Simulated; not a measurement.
A computed series for AlP: response to strain

Consider AlP in the zinc blende structure (space group F-43m, No. 216; a = 5.508 Å). Axes: x, y, z lie along the cube axes.

Strains are applied to the cell and any free atomic positions relax; under biaxial strain the out-of-plane vector relaxes too.

The values are results of Kohn–Sham DFT with the PBE functional, run with PAW and 420 eV plane waves, no SOC, not measurements.

Notes on the quantities. pressure: mean of the normal stresses, compression positive; energy relative to the base: free energy F.

| case | volume per atom | band gap | pressure | energy relative to the base | smallest direct gap |
|---|---|---|---|---|---|
| base | 20.88 Å³ | 1.63 eV | 0.0 kbar | 0 meV/atom | 3.09 eV |
| biaxial strain +1.86 %, plane normal [001], relaxed out of plane | 21.27 Å³ | 1.44 eV | -14.9 kbar | +5.5 meV/atom | 2.81 eV |
| biaxial strain +0.78 %, plane normal [111], relaxed out of plane | 21.13 Å³ | 1.59 eV | -9.3 kbar | +1.4 meV/atom | 2.92 eV |
| uniaxial strain ε_yy = +2.12 % | 21.33 Å³ | 1.60 eV | -16.8 kbar | +3.6 meV/atom | 2.87 eV |
| uniaxial strain ε_zz = +0.81 % | 21.05 Å³ | 1.62 eV | -6.6 kbar | +0.5 meV/atom | 3.00 eV |
| tensor shear ε_xz = −1.01 % | 20.88 Å³ | 1.53 eV | 0.0 kbar | +1.6 meV/atom | 2.98 eV |

No phonon test of stability was made.
